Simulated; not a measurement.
## A computed series for MgSe: response to strain

The reference is MgSe in the rock salt structure (space group Fm-3m, No. 225; a = 5.4724 Å). Axes: x, y, z lie along the cube axes.

Strains are applied to the cell and any free atomic positions relax.

All numbers come from r2SCAN, no SOC.

Candidates:
(a) uniaxial strain ε_zz = −3.00 %
(b) uniaxial strain ε_zz = −2.00 %
(c) uniaxial strain ε_zz = −0.50 %
(d) uniaxial strain ε_zz = −1.50 %
(e) uniaxial strain ε_zz = −1.00 %

Notes on the quantities. energy relative to the base: free energy F.

**Question.** Order them by energy relative to the base, highest first.

**Answer.** (a) uniaxial strain ε_zz = −3.00 % (+8.1 meV/atom), (b) uniaxial strain ε_zz = −2.00 % (+3.4 meV/atom), (d) uniaxial strain ε_zz = −1.50 % (+1.9 meV/atom), (e) uniaxial strain ε_zz = −1.00 % (+0.8 meV/atom), (c) uniaxial strain ε_zz = −0.50 % (+0.2 meV/atom)

No phonon test of stability was made.
